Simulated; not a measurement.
A computed series for ZrO2: element substitutions

Start from ZrO$_{2}$ (space group P2_1/c, No. 14; a = 5.189 Å, b = 5.242 Å, c = 5.379 Å, α = 90.00°, β = 99.67°, γ = 90.00°).

Each row replaces one element on all its sites; cell and atoms are relaxed.

Computed with PBE (PAW; 420 eV plane waves; scalar-relativistic without spin-orbit coupling), earlier PAW set.

| variant | gap character | smallest direct gap | band gap | volume per atom |
|---|---|---|---|---|
| base | indirect, Γ → Y₂ | 3.72 eV | 3.66 eV | 12.02 Å³ |
| Zr → Hf | indirect, Γ → Y₂ | 4.13 eV | 4.04 eV | 11.83 Å³ |
| O → F | indirect, B–Γ (75 % along) → k = (0.167, 0, 0.200) in the run's primitive reciprocal basis | 0.91 eV | 0.87 eV | 13.73 Å³ |
| Zr → Ti | indirect, Γ → k = (1/3, 0, -1/2) in the run's primitive reciprocal basis | 2.40 eV | 2.38 eV | 9.98 Å³ |

With Hf present, leaving out spin-orbit coupling can change the band edges. No phonon test of stability was made. As relaxed here, ZrF2 is a hypothetical phase, not in the database extracts checked. The final runs are not spin-polarised. This is not the structure that TiO2 has at room temperature and ambient pressure.
